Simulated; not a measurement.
Substrate model: beta-cristobalite SiO2(100) with geminal silanols, 2x2 cell, lowest Si atoms H-capped and held; cell 10.3 x 10.3 Å; in-plane lattice constant set by hand; about 5 Å thick over the host's atoms, 20 atoms held. Calculation: PBE-D3(BJ) (plane waves to 420 eV, PAW). k mesh 1 x 1 x 1. The slab states were run without spin polarisation. No spin-orbit coupling. No Hubbard U. Slab thickness, cell and mesh are as stated and are not converged limits. Energies are static: no zero-point or thermal part. Each state was relaxed from one prepared geometry.

End state of this step: H2O attacks the fragment of WCl6 (once exchanged) and HCl forms. Atoms near the product:

```
atom    x (Å)  y (Å)   z (Å)
------  -----  -----  ------
O(38)   9.172  0.630   6.772
H(39)   8.260  0.312   6.578
H(43)   9.121  5.359   7.142
O(46)   6.488  0.060   6.802
H(47)   6.494  0.674   7.564
O(48)   7.448  4.991   5.864
O(50)   5.263  5.534   7.122
W(a0)   4.777  6.221   8.753
Cl(a2)  4.300  7.012  10.903
Cl(a3)  2.947  4.761   8.902
Cl(a4)  6.542  7.698   8.641
Cl(a5)  3.352  7.809   7.871
Cl(a6)  7.578  2.613   8.550
O(b0)   5.838  4.891   9.657
H(b1)   6.751  3.529   9.007
H(b2)   5.827  4.863  10.629
```

**Question.** What energy does it take to move HCl into the gas, one a cell, with the surface relaxed behind it, and what are its closest contacts before it leaves?

**Answer.** 0.22 eV. Its closest contacts to the rest of the cell: H(b1)...O(b0) 1.76 Å, H(b1)...H(b2) 2.29 Å, Cl(a6)...H(47) 2.43 Å.

The cristobalite slab is an idealised model of a hydroxylated silica surface, not a relaxed bulk phase.
